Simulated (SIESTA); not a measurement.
A self-consistent single point of KF (I4mm, 2 atoms in the cell) with SIESTA.

Method of the run: GGA PBE, numerical atomic orbitals TZP, PseudoDojo PBE standard norm-conserving potentials (rewritten from UPF to PSML) (SIESTA).

```yaml
crystal:
  lattice:
    - [0.00000, 2.68838, 2.68838]
    - [2.68838, 0.00000, 2.68838]
    - [2.68838, 2.68838, 0.00000]
  atoms:
    - { symbol: K, position: [0.00930, 0.00930, 0.99070] }
    - { symbol: F, position: [0.50000, 0.50000, 0.50000] }
```

Reference input (self-consistent single point, DFT, GGA PBE, numerical atomic orbitals TZP, PseudoDojo PBE standard norm-conserving potentials (rewritten from UPF to PSML)): XC.functional = GGA; XC.authors = PBE; potentials = PseudoDojo PBE standard; PAO.BasisSize = TZP; PAO.EnergyShift = 0.01 Ry; MeshCutoff = 350 Ry; kgrid.MonkhorstPack = 8 8 8; OccupationFunction = FD; ElectronicTemperature = 0.05 eV; MaxSCFIterations = 150; SCF.Mixer.Method = Pulay; SCF.Mixer.Weight = 0.1. This run's input differs from it in these lines:

```diff
@@ -28,5 +28,5 @@
 %block kgrid.MonkhorstPack
-    8   0   0  0.0
-    0   8   0  0.0
-    0   0   8  0.0
+    5   0   0  0.5
+    0   5   0  0.5
+    0   0   5  0.5
 %endblock kgrid.MonkhorstPack
```

Log, with long lists cut:

```
        iscf     Eharris(eV)        E_KS(eV)     FreeEng(eV)     dDmax    Ef(eV) dHmax(eV)
   scf:    1    -1488.287636    -1489.267203    -1489.267203  2.305559 -6.848612  7.681225
   scf:    2    -1490.049685    -1489.674853    -1489.674853  0.092780 -7.146852  5.810394
   scf:    3    -1490.387580    -1490.238669    -1490.238669  0.343647 -4.339521  0.763281
   scf:    4    -1489.755054    -1490.082026    -1490.082026  0.496387 -4.560989  3.346026
   scf:    5    -1490.355916    -1490.248569    -1490.248569  0.166748 -4.937483  0.933974
   scf:    6    -1490.267117    -1490.258964    -1490.258964  0.036948 -4.973866  0.461891
   [... lines left out ...]
mix: Pulay -- inversion failed, > SVD [rank/size] 3 / 7
   scf:    9    -1490.262436    -1490.262420    -1490.262420  0.004609 -4.934033  0.004019
mix: Pulay -- inversion failed, > SVD [rank/size] 3 / 7
   scf:   10    -1490.262420    -1490.262420    -1490.262420  0.000390 -4.934348  0.000149
mix: Pulay -- inversion failed, > SVD [rank/size] 4 / 7
   scf:   11    -1490.262420    -1490.262420    -1490.262420  0.000125 -4.934364  0.000281
mix: Pulay -- inversion failed, > SVD [rank/size] 4 / 7
   scf:   12    -1490.262420    -1490.262420    -1490.262420  0.000027 -4.934368  0.000088
SCF Convergence by DM+H criterion
max |DM_out - DM_in|         :     0.0000270768
max |H_out - H_in|      (eV) :     0.0000875230
SCF cycle converged after 12 iterations

Using DM_out to compute the final energy and forces

siesta: E_KS(eV) =            -1490.2624

siesta: E_KS - E_eggbox =     -1490.2624

siesta: Atomic forces (eV/Ang):
     1    0.000399    0.000399   -0.090489
     2   -0.000405   -0.000405    0.090449
   Tot   -0.000006   -0.000006   -0.000040
   Max    0.090489
   Res    0.052233    sqrt( Sum f_i^2 / 3N )
   Max    0.090489    constrained

Stress tensor Voigt[x,y,z,yz,xz,xy] (kbar):       10.57       10.57        8.97       -1.06       -1.06       -1.06
(Free)E + p*V (eV/cell)    -1490.5058
Target enthalpy (eV/cell)    -1490.2624

siesta: Program's energy decomposition (eV):
siesta: FreeEng =     -1490.262420

   [... lines left out ...]
siesta: Cell volume =         38.859709 Ang**3
siesta:         -10.03404340        -13.28472459  kBar
   [... lines left out ...]
               3Pdx2-y2
   2  7.498   1.768  -0.112   0.209   2.156   2.157   2.156  -0.209  -0.209
             -0.209  -0.071  -0.072  -0.071   0.000   0.000   0.002   0.000

              0.002

mulliken: Qtot =       16.000

Mulliken Atomic Populations:
Atom #   charge [q] valence [e]  Species
     1     0.498374    8.501626  K
     2    -0.498374    7.498374  F
 Total     0.000000
```

The run converged in 12 iterations. Against the reference run the free energy stays essentially unchanged (within 1 meV/atom), the pressure hardly changes (-0.97 to -1.00 GPa), the largest force moves little (0.091 to 0.090 eV/Å) and the gap on the mesh goes from 5.448 to 5.742 eV.

The starting cell has typed, rounded lattice constants, without a prior relaxation at this level. Its lattice was rescaled by up to half a per cent. One atom was moved a little off its site on purpose. Values carry the incompleteness of an atom-centred basis. The basis of the alkali or alkaline-earth atoms may lack their empty d shell, which can raise the gap. Another mesh or the band path of this cell gives a smaller gap, so this value is not converged in the mesh.
